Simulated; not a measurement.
Take ZnSe in the rock salt structure (space group Fm-3m, No. 225; a = 5.271 Å; a hypothetical phase, not in the database extracts checked; relaxed with 0.1 eV smearing) as the base. Axes: x, y, z lie along the cube axes.

Modification: tensor shear ε_xz = +1.95 % (engineering shear γ = 0.0390), atoms relaxed at fixed cell.

Levels (PAW): PBEsol (420 eV, scalar-relativistic without spin-orbit coupling); r2SCAN (500 eV, without spin-orbit coupling).

The geometry is relaxed with PBEsol.

```
Quantity          Result
---------------  -------
PBEsol pressure  0.0 GPa
```

### Question
How does going to r2SCAN change the pressure?

### Answer
The pressure goes from zero to 2.2 GPa.

Single points use the geometry relaxed with PBEsol. Their cutoffs differ, which shifts pressures a little. The cells carry an imposed strain or load. Whether these cells are dynamically stable was not tested. The base started in Pnma and relaxed to Fm-3m at this level. All final runs are without spin polarisation.
